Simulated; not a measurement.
**A self-consistent single point of CrAu4 (I4/m, 5 atoms in the cell) with the unnamed code**

Method: PBEsol, PAW files made with PBE (plane waves; the unnamed code).

The input file:

Unnamed-code input:
```yaml
# CrAu4
crystal:
  lattice:
    - [-3.212070, 3.212070, 2.018594]
    - [3.212070, -3.212070, 2.018594]
    - [3.212070, 3.212070, -2.018594]
  atoms:
    - { symbol: Cr, position: [0.000000, 0.000000, 0.000000], spin: 3.0 }
    - { symbol: Au, position: [0.602430, 0.203200, 0.805630] }
    - { symbol: Au, position: [0.397570, 0.796800, 0.194370] }
    - { symbol: Au, position: [0.203200, 0.397570, 0.600770] }
    - { symbol: Au, position: [0.796800, 0.602430, 0.399230] }
kpoints:
  mp_grid:
    grid: [7, 7, 7]
hamiltonian:
  xc: pbesol
  pseudopotentials:
    paw: { folder: ./paw }
    kind: paw
magnetization:
  spin_polarized: true
scf:
  occupations:
    method: cold
    width: 0.272
output:
  forces: true
  eigenvalues: true
  stress: true
```

Output (repeated stretches shortened):

```
WARN basis.ecutwfc = 420 eV, the default
WARN dft: RAYON_NUM_THREADS=1 ignored (pool sized by the plan → 1); use --threads N
Pseudopotentials: kind: paw
Pseudopotential: Cr, paw, valence charge 14
Pseudopotential: Au, paw, valence charge 19
Crystal: 5 atoms, lattice volume = 83.307 Å³
Basis set: ecut = 420 eV, 1631 PW (Γ), exchange–correlation on 72×72×72 points (8 copies of the dense FFT grid, shifted against one another)
Bands: 56, of which v1, the nominal top of the filled ones, is band 45 counted from 1 (44 counted from 0)
Symmetry: 8 space group operations
Space group: I4/m (ITA 87), of the structure as read, at distance tolerance 4.4e-5 Å
Magnetic group: BNS 87.75 (UNI 735), of the structure as read, at distance tolerance 4.4e-5 Å
k-points: 52 of 343
PAW frozen core: Cr, regenerated for the run's functional, and the local potential with it
PAW frozen core: Au, regenerated for the run's functional, and the local potential with it
Initial density: superposition of atomic densities (chi_scale 0.1, normalization cell, long waves kept (reshape's long-wave potential 0.00 eV rms))
Starting moments: Σ|m| = 3 μB on 1 of 5 sites
Initial wavefunctions: pseudopotential atomic-orbital guess
Eigensolver: davidson
Functional: x = pbesol(κ = 0.804, μ = 0.12345679012345678), c = pbesol(β = 0.046)
SCF iter   1: F=—  HF=-55389.945028 eV  |F-HF|=—  |Δ(HF+E_count)|=         —  Δρ=9.46e-2 (↑9.46e-2 ↓6.98e-2)  dr2=3.00e1  dr2_m=1.08e0  M=3.660 μB ∫|m|=3.848 μB  β_m=0.30  ethr=3.10e-3  ⟨swp⟩=4.5  Hψ=17316  notcnv=0  defer=2
Mixer restart at iter 1: flushing history
all-band conjugate gradients solve this SCF's bands
preconditioner: auto → Kerker (q_TF=auto, 2.764 Å⁻¹)
spin=Collinear: Kerker preconditioning applied to the charge; magnetization (m = ρ↑ − ρ↓) channel mixes plain (no charge-response kernel on spin).
SCF iter   2: F=—  HF=-55386.327126 eV  |F-HF|=—  |Δ(HF+E_count)|=    3.62e0  Δρ=4.75e-2 (↑4.75e-2 ↓4.19e-2)  dr2=9.42e0  dr2_m=3.62e-1  M=3.654 μB ∫|m|=3.856 μB  β_m=0.45  ethr=3.10e-3  ⟨swp⟩=2.1  Hψ=9839  notcnv=0  defer=349
   [... lines left out ...]
SCF iter  13: F=—  HF=-55384.240519 eV  |F-HF|=—  |Δ(HF+E_count)|=   1.49e-4  S|Δr|=    0.00e0  Δρ=6.28e-5 (↑6.28e-5 ↓5.13e-5)  dr2=3.69e-6  dr2_m=1.62e-6  M=3.674 μB ∫|m|=3.897 μB  β_m=0.81  ethr=8.81e-10  ⟨swp⟩=3.6  Hψ=14237  notcnv=0  defer=373
SCF iter  14: F=—  HF=-55384.240520 eV  |F-HF|=—  |Δ(HF+E_count)|=   1.07e-6  S|Δr|=    0.00e0  Δρ=2.18e-5 (↑2.18e-5 ↓9.50e-6)  dr2=6.07e-7  dr2_m=5.57e-8  M=3.674 μB ∫|m|=3.897 μB  β_m=0.89  ethr=8.81e-10  ⟨swp⟩=2.0  Hψ=9763  notcnv=0  defer=373
SCF iter  15: F=—  HF=-55384.240520 eV  |F-HF|=—  |Δ(HF+E_count)|=   1.64e-8  S|Δr|=    0.00e0  Δρ=1.22e-5 (↑1.22e-5 ↓2.84e-6)  dr2=2.37e-7  dr2_m=2.44e-8  M=3.674 μB ∫|m|=3.898 μB  β_m=0.94  ethr=6.75e-10  ⟨swp⟩=2.0  Hψ=8528  notcnv=0  defer=373
SCF iter  16: F=-55384.240520 eV  HF=-55384.240520 eV  |F-HF|=5.89e-9  |Δ(HF+E_count)|=   1.86e-8  S|Δr|=    0.00e0  Δρ=1.63e-6 (↑1.63e-6 ↓1.16e-6)  dr2=8.33e-9  dr2_m=3.00e-10  M=3.674 μB ∫|m|=3.898 μB  ethr=1.11e-10  ⟨swp⟩=9.7  Hψ=20598  notcnv=0
SCF 1 converged in 16 iterations: F = -55384.240520 eV  dr2 = 8.33e-9
Stability not checked (fill_not_monotonic)
SCF converged after 16 iterations
Magnetization: 3.6739 μB (46.8369 up, 43.1631 down)
Absolute magnetization: 3.9099 μB (∫|ρ↑−ρ↓|, with the PAW one-centre terms)
Spin contamination: 0.2317 ħ² per cell (⟨S²⟩ above its minimum at these occupations)
Per-site moments (μB): [3.4309, 0.0150, 0.0150, 0.0150, 0.0150]
Free energy (F): -55384.240520 eV
Harris-Foulkes:  -55384.240520 eV  (|F-HF|=5.89e-9)
Internal energy: -55384.296120 eV  (E = F + TS)
E sigma→0 (E₀):  -55384.259053 eV
Entropy (-TS):   0.055600 eV (11.120 meV/atom)
Fermi energy:    19.309506 eV
--- Per-component energies (eV) ---
  E_band       = -1070.461753
  E_kinetic    = 2609.934741
  E_local      = -8227.793092  (includes V_loc(G=0)·N_el)
  E_nonlocal   = 454.015832
  E_hartree    = 3575.115824
  E_xc         = -969.963300
  E_vxc        = -1189.220462  (∫ρ·V_xc dr)
  E_paw        = -39555.837564  (= ΣΔE_a)
  E_vpaw       = -1867.639255  (= ΣTr[D̂ρ^β])
  E_aug_tail   = 0.007464  (compensation charges beyond the density's cutoff)
  E_ewald      = -13271.174133
  E_core_change = 1.398108  (= ΣΔE_core)
  E_smearing   = 0.055600  (= −TS)
  E_closure    = -0.000000  (closes the sum)
  Σ components = -55384.240520   (vs F -55384.240520, Δ=0.00e0)
--- Forces (eV/Å), atoms counted from 1 ---
  atom   1  Cr     0.00000000    -0.00000000     0.00000000
  atom   2  Au    -0.00060686    -0.00942784     0.00000000
  atom   3  Au     0.00060686     0.00942784     0.00000000
  atom   4  Au     0.00942784    -0.00060686     0.00000000
  atom   5  Au    -0.00942784     0.00060686     0.00000000
  max |Σ_I F_I| component: 6.94e-18 eV/Å
--- Stress (GPa, compression-positive) ---
       -1.858347       0.000000      -0.000000
       -0.000000      -1.858347       0.000000
       -0.000000      -0.000000      -2.148561
  P = ⅓ Tr σ = -1.9551 GPa (-19.551 kbar)
  The stress holds the Pulay correction. Without it, at fixed plane waves, as pw.x and ABINIT print it: P = -2.0016 GPa
--- Band table (eV; the first three rows and the last of 104) ---
  k-point 0 ↑: bands = ["-86.4006", "-86.3881", "-86.3875", "-86.3875", "-52.8701", "-37.7796", "-37.7648", "-37.7356", "-37.7356", "-37.7260", "-37.7260", "-37.7089", "-37.6816", "-37.6671", "-37.6196", "-37.6144", "-37.6144", "-24.3742", [...]
  k-point 1 ↑: bands = ["-86.4001", "-86.3892", "-86.3874", "-86.3869", "-52.8701", "-37.7795", "-37.7645", "-37.7394", "-37.7371", "-37.7280", "-37.7261", "-37.6957", "-37.6777", "-37.6675", "-37.6218", "-37.6216", "-37.6147", "-24.3741", [...]
  k-point 2 ↑: bands = ["-86.3987", "-86.3911", "-86.3872", "-86.3866", "-52.8701", "-37.7860", "-37.7558", "-37.7496", "-37.7394", "-37.7264", "-37.7153", "-37.6771", "-37.6708", "-37.6682", "-37.6421", "-37.6273", "-37.6155", "-24.3741", [...]
  k-point 51 ↓: bands = ["-86.3742", "-86.3731", "-86.3704", "-86.3680", "-49.3997", "-37.7635", "-37.7400", "-37.7283", "-37.7082", "-37.6924", "-37.6598", "-37.6538", "-37.6510", "-37.6398", "-37.6321", "-37.6319", "-37.6105", "-20.9819", [...]
```

The run converged in 16 iterations.

The starting cell comes from a database of computed structures (which also holds hypothetical and non-ambient phases and stackings), without a prior relaxation at this level. Its lattice was rescaled by a random factor within 2.5 % of one. Spin-orbit coupling is off. With one magnetic atom in the cell only a parallel order is possible. The unnamed code's pressure includes its estimate of the finite-basis (Pulay) stress.
